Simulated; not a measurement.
## SrTiO3, response to strain

Start from SrTiO₃ in the cubic perovskite structure (space group Pm-3m, No. 221; a = 3.891 Å). Axes: x, y, z lie along the cube axes.

Strains are applied to the cell and any free atomic positions relax.

Level of theory: PBEsol (plane waves to 420 eV, PAW, no spin-orbit coupling).

Candidates:
(a) uniaxial strain ε_yy = −2.06 %
(b) uniaxial strain ε_xx = −1.09 %
(c) isotropic strain +5.82 %

Notes on the quantities. energy relative to the base: free energy F.

Task: Order them by energy relative to the base, lowest first.

Result: (b) uniaxial strain ε_xx = −1.09 % (+1.6 meV/atom), (a) uniaxial strain ε_yy = −2.06 % (+5.9 meV/atom), (c) isotropic strain +5.82 % (+172 meV/atom)

No phonon test of stability was made. The final runs are not spin-polarised. Many cubic perovskites are stable only at high temperature; tilts and polar distortions were not tested.

The program is an electronic-structure code.
